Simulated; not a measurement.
The reference is Ni3Si in the Cu3Au type structure (space group Pm-3m, No. 221; a = 3.4666 Å; weakly magnetic (sensitive to the mesh)).

The other end (x = 1) is Ni$_{3}$Ir in the Cu3Au type structure (space group Pm-3m, No. 221; ferromagnetic; a hypothetical phase, not in the database extracts checked): 11.66 Å³/atom, gap zero; this end may not be an ambient phase.

All numbers come from r2SCAN, no spin-orbit coupling, earlier PAW set.

Base values:

```
Property           Result
---------------  --------
Volume per atom  10.41 Å³
```

Modification: Ir replaces 33.3 % of the Si, ordered in a cell of 12 atoms (starting symmetry P-3m1) and fully relaxed.

Tabulated Pauling electronegativity and covalent radius: Si 1.90, 1.11 Å; Ir 2.20, 1.41 Å.

Starting cell:

```xyz
12
Lattice="-3.5120 -3.5120 0.0000 0.0000 3.5120 -3.5120 3.5120 -3.5120 -3.5120" Properties=species:S:1:pos:R:3 pbc="T T T"
Ir     0.0000     0.0000     0.0000
Si     0.0000     0.0000    -3.5120
Si     0.0000    -3.5120    -3.5120
Ni     0.0000    -1.7560    -5.2681
Ni     3.5120    -1.7560    -5.2681
Ni     0.0000    -1.7560    -1.7560
Ni     1.7560    -3.5120    -5.2681
Ni    -1.7560    -3.5120    -1.7560
Ni     1.7560     0.0000    -5.2681
Ni    -1.7560     1.7560    -3.5120
Ni    -1.7560    -1.7560    -3.5120
Ni     1.7560    -1.7560    -3.5120
```

Q: Predict the new volume per atom.

A: The volume per atom grows by 0.462 Å³, from 10.41 Å³ to 10.88 Å³.

Q: What happens to the mean first-shell distances?

A: The mean first-shell distances is Si–Ni 2.480 Å (end compound 2.451 Å), Ir–Ni 2.501 Å (end compound 2.545 Å).

Other magnetic orders, which the real material may have, were not ruled out. Each cell is one ordered arrangement of few atoms, which overstates ordering effects compared with a random alloy. Whether these cells are dynamically stable was not tested. Seeded moments were not kept for the base.
